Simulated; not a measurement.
Consider TaS2 in the CdI2 type structure (space group P-3m1, No. 164; a = 3.366 Å, c = 5.954 Å; layered, stacked along the Cartesian z axis).

The values are results of plane-wave PAW DFT at the r2SCAN+rVV10 level (unnamed code 500 eV), no spin-orbit coupling, not measurements.

One change was made to it. Results:

The lattice parameter a shrinks by 0.1849 Å (3.366 Å → 3.182 Å); the c/a ratio decreases by 0.1183 to 1.650.

Q: Which change produced these results?
(A) pressure 9 GPa
(B) pressure 4.5 GPa
(C) pressure 22.5 GPa

A: C, pressure 22.5 GPa. For comparison, the lattice parameter a in the other runs: pressure 4.5 GPa gives 3.319 Å; pressure 9 GPa gives 3.278 Å.

Load acts through the strain it causes; cell and atoms are relaxed under it. Stability against distortions was not tested. Competing high-pressure phases were not computed. The final runs are not spin-polarised. An odd electron count without spin: TaS2.
